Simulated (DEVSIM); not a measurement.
**Mo/Ta2O5/p-In0.53Ga0.47As capacitor**

System: Mo/Ta2O5/p-In0.53Ga0.47As capacitor, at 400 K.

```tsv
layer (left to right)	material	thickness (nm)	Na (cm⁻³)
1	Ta2O5	9.40	-
2	In0.53Ga0.47As	9400	3.6e15
```

Metal gate on the left, work function 4.6 eV. Fixed charge at the semiconductor interface -2.2e11 cm⁻² (in units of +e); interface traps 4.5e12 cm⁻² eV⁻¹, uniform in energy, neutral level at 0.7 of the gap above the valence band.

The device is made up for the run: typed textbook-type constants, with dimensions and the other settings drawn at random. Values at 300 K; Nc and Nv go as T^1.5, mobilities as T to minus their exponent, the gap by Varshni's rule with the affinity fixed.

| parameter | Ta2O5 | In0.53Ga0.47As |
|---|---|---|
| gap (eV) | 4.4 | 0.74 |
| affinity (eV) | 3.3 | 4.51 |
| permittivity | 24 | 13.9 |
| Nc (cm⁻³) | - | 2.1e17 |
| Nv (cm⁻³) | - | 7.7e18 |
| Varshni α (eV/K) | - | 0.00035 |
| Varshni β (K) | - | 190 |

Simulated with DEVSIM: 1D Poisson equation in equilibrium, Boltzmann statistics, complete ionisation; no quantum confinement or tunnelling. Metal contacts follow the ideal Schottky-Mott rule: no Fermi-level pinning, no interface dipoles.

| Quantity | Value |
|---|---|
| Flat-band voltage | -0.39 V |
| Threshold voltage (band bending 2φF) | -0.02 V |
| Minimum of the low-frequency capacitance | 0.575 μF/cm² |
| Capacitance of the dielectric stack | 2.26 μF/cm² |
